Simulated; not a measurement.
Levels about the gap of amorphous Si16O24C12H32 (84 atoms in a cell of 1372 Å³, 1.22 g/cm³; zone centre alone, so wide bands show as single levels with stretches between that a denser mesh fills), at the geometry that PBE relaxed, where it gives 0.0 GPa on a denser mesh. Exact exchange is cut at the faces of this small cell, which leaves a finite-size error. The participation number counts the atoms over which a state spreads; weights are charges in smoothed Voronoi cells. The levels come from a single point, so bond lengths are those of that geometry. Method of the levels: HSE06, scalar-relativistic without spin-orbit coupling. Sampling: the zone centre alone; Fermi-Dirac width 0.01 eV; collinear spin, started from moments on atoms (the moments died out). At PBE the levels at the empty edge of the gap are localised (band-tail or defect states), and the nearest spread-out levels lie 1.7 eV apart at the zone centre.

It comes from a melt-quench run on a machine-learned potential (CHGNet), relaxed afterwards by DFT. O atoms were pushed apart under 1.9 Å during the dynamics, to hinder bonds among them. The hot cell started wider than the set density and was brought back towards it in steps. It is the lowest in DFT energy of 2 quenches. It is a model cell: composition and starting density were chosen by hand, and all elements were melted together. No dispersion term was used. Its density started from a set value of 1.35 and ended at 1.22 g/cm³. The simulated quench (nominally 500 K/ps over its main leg) is rapid and tends to freeze in more defects than a deposited or slowly cooled glass has. A cell of this size samples the disorder only roughly. Volume and shape were free in the relaxation.

```
E - E(highest filled), eV  filling  spin  participation number        largest on  weight Si  weight C  weight O  weight H
-------------------------  -------  ----  --------------------  ----------------  ---------  --------  --------  --------
-2.20                       filled    dn                  10.7   C, 3 neighbours       0.23      0.40      0.25      0.12
-2.13                       filled    up                  16.1  Si, 3 neighbours       0.44      0.25      0.22      0.09
-2.13                       filled    dn                  16.1  Si, 3 neighbours       0.44      0.25      0.22      0.09
-1.20                       filled    dn                   7.1   C, 3 neighbours       0.40      0.23      0.29      0.09
-1.20                       filled    up                   7.1   C, 3 neighbours       0.40      0.23      0.29      0.09
0.00                        filled    up                   7.0  Si, 3 neighbours       0.73      0.04      0.12      0.11
0.00                        filled    dn                   7.0  Si, 3 neighbours       0.73      0.04      0.12      0.11
1.50                         empty    up                   3.6   C, 3 neighbours       0.04      0.48      0.35      0.13
1.50                         empty    dn                   3.6   C, 3 neighbours       0.04      0.48      0.35      0.13
2.02                         empty    dn                   5.2   C, 3 neighbours       0.25      0.39      0.25      0.11
2.02                         empty    up                   5.2   C, 3 neighbours       0.25      0.39      0.25      0.11
2.38                         empty    up                  10.2  Si, 3 neighbours       0.62      0.10      0.13      0.16
2.38                         empty    dn                  10.2  Si, 3 neighbours       0.62      0.10      0.13      0.16
2.70                         empty    dn                   8.8   C, 3 neighbours       0.21      0.47      0.19      0.12
```

Most localised among these is the empty level at +1.50 eV, on a C atom, which has 3 neighbours (H 1.11 Å, O 1.25 Å, O 1.30 Å).
